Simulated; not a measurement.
A run: PBEsol+U (U_eff on d states: Cr 3.70 eV), no spin-orbit coupling.

Input (starting site moments left out):

Input:
```yaml
crystal:
  lattice:
    - [1.4736344174, 0.8508032276, 5.9718515527]
    - [-1.4736344174, 0.8508032276, 5.9718515527]
    - [0, -1.7016064552, 5.9718515527]
  atoms:
    - { symbol: Cr, position: [0.5, 0.5, 0.5] }
    - { symbol: Pd, position: [0, 0, 0] }
    - { symbol: O, position: [0.8891322695, 0.8891322695, 0.8891322695] }
    - { symbol: O, position: [0.1108677305, 0.1108677305, 0.1108677305] }
basis: { ecutwfc: 420, ecutrho_ratio: 4, xc_grid: 2, fft_grid_basis: typed }
kpoints: { mp_grid: { grid: [17, 17, 17] } }
hamiltonian:
  xc: pbesol
  dispersion: none
  pseudopotentials: { kind: paw }
  hubbard:
    - { species: Cr, l: d, u_eff: 3.7 }
magnetization: { spin_polarized: true }
scf: { occupations: { method: fermi_dirac, width: 0.05 } }
output: { forces: true, stress: true }
```

Output (explanatory and most iteration lines left out):

```
Pseudopotential: Cr, paw, valence charge 14
Pseudopotential: Pd, paw, valence charge 18
Pseudopotential: O, paw, valence charge 6
Crystal: 4 atoms, lattice volume = 44.924 Å³
Basis set: ecut = 420 eV, 871 PW (Γ), exchange–correlation on 90×90×90 points (8 copies of the dense FFT grid, shifted against one another)
Bands: 29, of which v1, the nominal top of the filled ones, is band 22 counted from 1 (21 counted from 0)
Symmetry: 12 space group operations
Space group: R-3m (ITA 166), of the structure as read, at distance tolerance 3.6e-5 Å
k-points: 489 of 4913
Functional: x = pbesol(κ = 0.804, μ = 0.12345679012345678), c = pbesol(β = 0.046)
SCF iter   1: F=—  HF=-11375.527854 eV  |F-HF|=—  |Δ(HF+E_count)|=         —  Δρ=8.74e-2 (↑8.74e-2 ↓6.45e-2)  dr2=1.24e1  dr2_m=5.25e-1  M=3.183 μB ∫|m|=3.663 μB  β_m=1.00  ethr=3.10e-3  ⟨swp⟩=5.6  Hψ=100686  notcnv=0
spin=Collinear: Kerker preconditioning applied to the charge; magnetization (m = ρ↑ − ρ↓) channel mixes plain (no charge-response kernel on spin).
SCF iter   2: F=—  HF=-11375.013477 eV  |F-HF|=—  |Δ(HF+E_count)|=   5.14e-1  Δρ=4.39e-2 (↑4.39e-2 ↓3.13e-2)  dr2=1.20e0  dr2_m=1.16e-1  M=2.910 μB ∫|m|=3.436 μB  β_m=0.30  ethr=3.10e-3  ⟨swp⟩=2.1  Hψ=49447  notcnv=0  defer=799
spin-set hold released at iteration 6 (site moments contracting)
SCF 1 converged in 14 iterations: F = -11375.689046 eV  dr2 = 4.84e-8
SCF converged after 14 iterations
Magnetization: 2.9221 μB (23.4610 up, 20.5390 down)
Absolute magnetization: 3.2109 μB (∫|ρ↑−ρ↓|, with the PAW one-centre terms)
Free energy (F): -11375.689046 eV
Internal energy: -11375.683409 eV  (E = F + TS)
E sigma→0 (E₀):  -11375.686228 eV
Entropy (-TS):   -0.005637 eV (-1.409 meV/atom)
Fermi energy:    13.645997 eV
--- Forces (eV/Å), atoms counted from 1 ---
  atom   1  Cr     0.00000000     0.00000000     0.00000000
  atom   2  Pd     0.00000000     0.00000000     0.00000000
  atom   3  O      0.00000000     0.00000000     0.00033154
  atom   4  O      0.00000000    -0.00000000    -0.00033154
--- Stress (GPa, compression-positive) ---
        0.003845       0.000000       0.000000
        0.000000       0.003845      -0.000000
        0.000000      -0.000000       0.000817
  P = ⅓ Tr σ = 0.0028 GPa (0.028 kbar)
```

The run started spin-polarised and ended ferromagnetic, the order a cell with a single Cr atom has by construction; real PdCrO₂ orders antiferromagnetically at low temperature, in a larger cell that was not run. The k-mesh was thinned below the usual density. Relaxations keep the symmetry of their start, so a distortion to a lower symmetry or another phase is not found.
